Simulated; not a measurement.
## InSe: strain tensor (xx, yy, zz, yz, xz, xy) = (−0.07, +0.08, +0.23, +1.16, −0.95, +0.45) %

The parent structure is InSe in the beta-GaS type structure (space group P6_3/mmc, No. 194; a = 4.032 Å, c = 16.764 Å; layered, stacked along the Cartesian z axis). Axes: x lies along a and z along c of the hexagonal cell.

Now apply this change: strain tensor (xx, yy, zz, yz, xz, xy) = (−0.07, +0.08, +0.23, +1.16, −0.95, +0.45) %, atoms relaxed at fixed cell.

The values are results of an electronic-structure code, PBE-D3(BJ), PAW, cutoff 420 eV, scalar-relativistic without spin-orbit coupling, not measurements. Γ-centred 9×9×2 mesh, Fermi–Dirac width 0.05 eV.

- Volume per atom = 29.57 Å³ (base 29.50 Å³)
- Space group = P-1 (No. 2) (base P6_3/mmc (No. 194))
- Shortest interatomic distance = 265.8 pm (base 266.0 pm)
- Energy relative to the base (free energy F) = +0.8 meV/atom
- Pressure (mean of the normal stresses, compression positive) = -0.02 GPa (base 0.00 GPa)
- Band gap = 0.37 eV (base 0.37 eV)
- Gap character = direct at Γ (base direct at Γ)
- Electron mass = 0.042 mₑ along z, 0.11 mₑ across (at Γ) (base 0.042 mₑ along c, 0.11 mₑ across (at Γ))
- Valence-band top at Γ (three highest levels, from the VBM) = 0.00, -1.07, -1.10 eV (base 0.00, -1.09, -1.09 eV)
- Largest internal atomic displacement = 0.092 Å
- Stress (xx, yy, zz, yz, xz, xy; compression positive) = (0.01, -0.05, -0.03, -0.17, 0.13, -0.17) GPa

Cost of the whole job for the changed cell (relaxation, final SCF and bands): about 9 core-minutes (a rough figure).

Masses are band curvatures over ±0.01 Å⁻¹ around the edge. Stability against distortions was not tested. Labels are those of the standard path for the cell's own space group.
